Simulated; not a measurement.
## Report: KNbO3 (Pm-3m), uniaxial stress along [111]

Cell and atoms are relaxed with PBEsol to each stress (compression positive); bands and masses by PBEsol with spin-orbit coupling, rigid bands (plane waves, PAW). Strains are changes of length against the unloaded cell.

```
KNbO3
1.0
    3.98649     0.00000     0.00000
    0.00000     3.98649     0.00000
    0.00000     0.00000     3.98649
K Nb O
1 1 3
Direct
  0.00000   0.00000   0.00000
  0.50000   0.50000   0.50000
  0.00000   0.50000   0.50000
  0.50000   0.00000   0.50000
  0.50000   0.50000   0.00000
```

| stress (GPa) | strain [111] (%) | strain [1−10] (%) | gap (eV) | mean mₑ* |
|---|---|---|---|---|
| -2.00 | 0.83 | -0.24 | 1.469 | 0.47 |
| -1.00 | 0.41 | -0.12 | 1.478 | 0.46 |
| 0 | 0 | 0 | 1.486 | 0.46 |
| 1.00 | -0.41 | 0.12 | 1.483 | 0.46 |

[111] is the direction of the load; [11−2] strains as [1−10]. Masses are conductivity masses at 300 K in electron masses, harmonic means over x, y and z.

Question: From the two loads next to zero, find the Young modulus and the ratio of transverse to axial strain.

Answer: Between -1.00 and 1.00 GPa the strain along [111] changes by -0.82 % and that along [1−10] by 0.24 %. The modulus is 2.00/0.0082 = 240 GPa and the ratio of the strains 0.29 (PBEsol, atoms relaxed).

Question: How fast does the gap move on either side of zero load?

Answer: Under tension, (1.469 − 1.486) eV over -2.00 GPa = 9 meV/GPa, or about -2 eV per unit strain; under compression, (1.483 − 1.486) eV over 1.00 GPa = -3 meV/GPa, or about 0.7 eV per unit strain. The slopes differ in sign: the gap is largest at zero load and falls on both sides. Band edges are resolved to about 0.002 eV, so the fall under tension is clear and the small one under compression is rough, but the rise that the tension slope would give there is ruled out.

Masses are those of dilute carriers in rigid bands with one relaxation time, without polarons. Third decimals of gaps are kept for the arithmetic. Every relaxation keeps the starting phase (space group R-3m under this load), so a transition, a distortion that breaks the symmetry or fracture can't show.

KNbO3 (Pm-3m): a high-temperature phase held by its symmetry.
